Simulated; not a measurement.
Pair distribution function (Mg-O) of MgO (rock salt), cell Mg32O32, begun in the crystal structure [in the run: it stayed crystalline; mean temperature 1512 K (target 1550 K); density 3.25 g/cm³, volume +11 % from the start crystal's; mean pressure 0.7 GPa against a target of 0; Γ point only, which a denser mesh shifts by 0.1 GPa in pressure and 0.01 eV/Å in forces], from MD at 1512 K. Computed with PBE (plane waves, PAW). Volume per atom 10.31 Å³, mean pressure 0.7 GPa.

```
r (Å) | g(r)
     1.30 |  0.00
     1.34 |  0.00
     1.38 |  0.00
     1.42 |  0.00
     1.46 |  0.00
     1.50 |  0.00
     1.54 |  0.00
     1.58 |  0.00
     1.62 |  0.00
     1.66 |  0.00
     1.70 |  0.01
     1.74 |  0.05
     1.78 | # 0.15
     1.82 | ### 0.45
     1.86 | ###### 0.95
     1.90 | ########### 1.76
     1.94 | ############### 2.56
     1.98 | ##################### 3.50
     2.02 | ######################### 4.18
     2.06 | ########################### 4.55
     2.10 | ############################## 4.98
     2.14 | ############################ 4.69
     2.18 | ########################### 4.42
     2.22 | ######################### 4.07
     2.26 | ##################### 3.50
     2.30 | ################# 2.77
     2.34 | ############## 2.41
     2.38 | ############ 1.94
     2.42 | ######### 1.46
     2.46 | ####### 1.14
     2.50 | ##### 0.84
     2.54 | #### 0.61
     2.58 | ### 0.44
     2.62 | ## 0.29
     2.66 | # 0.21
     2.70 | # 0.14
     2.74 |  0.08
     2.78 |  0.04
     2.82 |  0.02
     2.86 |  0.01
     2.90 |  0.01
     2.94 |  0.01
     2.98 |  0.00
     3.02 |  0.00
     3.06 |  0.00
     3.10 |  0.01
     3.14 |  0.01
     3.18 |  0.03
     3.22 |  0.04
     3.26 |  0.07
     3.30 | # 0.12
     3.34 | # 0.20
     3.38 | ## 0.28
     3.42 | ### 0.45
     3.46 | ### 0.57
     3.50 | ##### 0.79
     3.54 | ###### 0.99
     3.58 | ####### 1.18
     3.62 | ######### 1.45
     3.66 | ########## 1.62
     3.70 | ########### 1.80
     3.74 | ############ 1.97
     3.78 | ########### 1.90
     3.82 | ########### 1.79
     3.86 | ########## 1.65
     3.90 | ######## 1.40
     3.94 | ####### 1.21
     3.98 | ###### 1.01
     4.02 | ##### 0.81
     4.06 | #### 0.60
     4.10 | ### 0.42
     4.14 | ## 0.30
     4.18 | # 0.19
     4.22 | # 0.15
     4.26 | # 0.10
     4.30 | # 0.10
```

Read off where the first shell ends and the number of neighbours in it.

g is 0.01 or less from 2.9 to 3.1 Å, so any cut there serves; 6.0 O round each Mg and 6.0 Mg round each O in the shell, from n = 4πρ∫r²g(r)dr, where ρ is the number density of the neighbouring species alone, half that of all atoms.
